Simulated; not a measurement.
The reference is Au in the fcc (Cu type) structure (space group Fm-3m, No. 225; a = 4.158 Å; relaxed with 0.1 eV smearing). Axes: x, y, z lie along the cube axes.

Level of theory: PBE, PAW, 420 eV (no spin-orbit coupling).

Strains are applied to the cell and any free atomic positions relax; under biaxial strain the out-of-plane vector relaxes too.

One change was made to it. Results:

The energy grows by 2.6 meV/atom; the pressure (mean of the normal stresses, compression positive) goes from zero to -0.6 GPa.

Problem. What was done to the base?
A) biaxial strain +1.00 %, plane normal [001], relaxed out of plane
B) biaxial strain +0.50 %, plane normal [001], relaxed out of plane
C) biaxial strain +2.50 %, plane normal [001], relaxed out of plane
D) biaxial strain −3.00 %, plane normal [001], relaxed out of plane
E) biaxial strain +1.50 %, plane normal [001], relaxed out of plane

Solution. C, biaxial strain +2.50 %, plane normal [001], relaxed out of plane. For comparison, the energy relative to the base in the other runs: biaxial strain +1.00 %, plane normal [001], relaxed out of plane gives +0.5 meV/atom; biaxial strain +1.50 %, plane normal [001], relaxed out of plane gives +1.0 meV/atom; biaxial strain −3.00 %, plane normal [001], relaxed out of plane gives +7.9 meV/atom; biaxial strain +0.50 %, plane normal [001], relaxed out of plane gives +0.1 meV/atom.

Stability against distortions was not tested.
